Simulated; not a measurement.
Starting geometry of a relaxation of a model of amorphous Sn18O36, as a machine-learned potential (CHGNet) left it. It is a model cell: composition and starting density were chosen by hand, and all elements were melted together.

```xyz
54
Lattice="9.1024 0.0000 0.0000 0.0000 9.1024 0.0000 0.0000 0.0000 9.1024" Properties=species:S:1:pos:R:3 pbc="T T T"
Sn     5.7835     2.9739     4.2355
Sn     7.5439     4.2314     1.1800
Sn     1.4509     7.7399     5.9830
Sn     8.4606     8.5043     3.4911
Sn     6.0033     6.1135     8.1190
Sn     1.4711     1.8807     8.6331
Sn     5.2161     7.5141     2.1823
Sn     4.3944     6.2010     5.1439
Sn     2.3037     3.5291     5.6041
Sn     2.9584     1.1204     3.1650
Sn     8.9669     6.9287     0.2159
Sn     7.8686     1.4245     6.1270
Sn     4.2924     3.0382     0.6010
Sn     7.0471     0.5678     0.0566
Sn     4.1021     0.0766     7.3139
Sn     1.9184     5.7869     2.5383
Sn     9.0719     2.7050     3.3727
Sn     2.7104     5.6162     8.3270
O      6.3253     2.6266     0.5305
O      2.6076     1.7970     1.2244
O      2.8488     4.5415     1.0317
O      6.0758     6.2705     6.1144
O      3.4941     8.4227     2.7294
O      6.6448     7.5951     3.5815
O      1.7278     3.6747     7.6206
O      6.5898     2.9301     6.0293
O      7.3861     7.7170     8.3644
O      4.3104     4.1098     5.0512
O      0.9225     0.8890     3.3099
O      7.8178     5.1025     8.4949
O      3.5206     8.1137     5.5678
O      7.4343     1.3304     3.9427
O      0.9180     6.5766     7.5730
O      4.5431     4.5769     8.1846
O      8.9317     5.6959     1.8579
O      0.9808     7.1302     3.9853
O      3.7219     1.9268     8.0542
O      1.8871     6.9150     0.8110
O      7.2988     3.9503     3.2324
O      9.0595     2.8085     1.3007
O      4.1769     7.2384     8.1655
O      8.7476     8.7122     5.5955
O      5.9824     5.9145     1.1210
O      0.3099     2.7160     5.4280
O      1.6188     4.0550     3.6495
O      8.6130     1.4191     8.0686
O      8.4366     8.6768     1.4117
O      2.6110     5.6678     6.0701
O      1.9847     0.1268     7.4736
O      4.6016     2.3797     2.7070
O      6.1175     0.5387     7.2380
O      3.9614     6.0317     3.1604
O      5.3643     9.0858     0.9124
O      3.1327     1.7228     5.1102
```

These are PBE, scalar-relativistic without spin-orbit coupling (plane waves to 420 eV, PAW) values and carry that method's errors. Sampling: the zone centre alone; Fermi-Dirac width 0.02 eV; no spin polarisation. The cell is held.

Cut-offs for bonds: Sn-Sn 3.06 Å, Sn-O 2.54 Å, O-O 1.58 Å. Two cations that share two anions don't count as bonded, nor two that share one unless they lie closer than Sn-Sn 2.97 Å.

Question: What does the relaxation do?

Answer: The energy falls by 4 meV/atom in 8 steps, and the largest force component goes from 0.42 to 0.029 eV/Å. Self-consistency was reached. A later point on a denser mesh shows stress components of up to 3.6 GPa. Mean coordination at one set of cut-offs (metal atoms count anions alone where O, N, F or Cl are present): Sn 5.78 to 5.72, O 2.89 to 2.86.

Question: Which 12 atoms move most, and how (Å, apart from the cell's own change and a common shift)?

Answer: 
```tsv
atom	dx	dy	dz
O23	0.13	0.08	0.13
O54	0.09	0.09	-0.14
Sn6	0.08	-0.07	-0.16
Sn15	0.07	-0.09	0.14
O40	-0.11	0.03	0.13
Sn10	-0.04	0.07	-0.12
O50	-0.05	0.08	-0.10
Sn1	-0.13	-0.03	0.00
O20	-0.06	0.03	-0.12
O39	-0.11	-0.03	0.05
O49	0.02	-0.10	0.06
O53	-0.05	-0.01	-0.10
```
